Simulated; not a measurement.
Take Ti₅Si₃ (space group P6_3/mcm, No. 193; a = 7.404 Å, c = 5.069 Å) as the base. Axes: x lies along a and z along c of the hexagonal cell.

Level of theory: PBEsol/PAW, no SOC.

Before the change:

The pressure is 0.0 GPa.

It is then changed as follows: the cell is compressed by 3.47 % along y with no lateral relaxation, atoms relaxed at fixed cell.

**Question.** Estimate the effect on the pressure and energy relative to the base.

**Answer.** The pressure (mean of the normal stresses, compression positive) goes from zero to 6.2 GPa; the energy rises by 18 meV/atom.

Without a gap, meshes like the base's 6×6×8 leave anisotropic stresses uncertain by several tenths of a GPa, and small strain energies with them. The cells carry an imposed strain or load. Stability against distortions was not tested. The final runs are not spin-polarised.
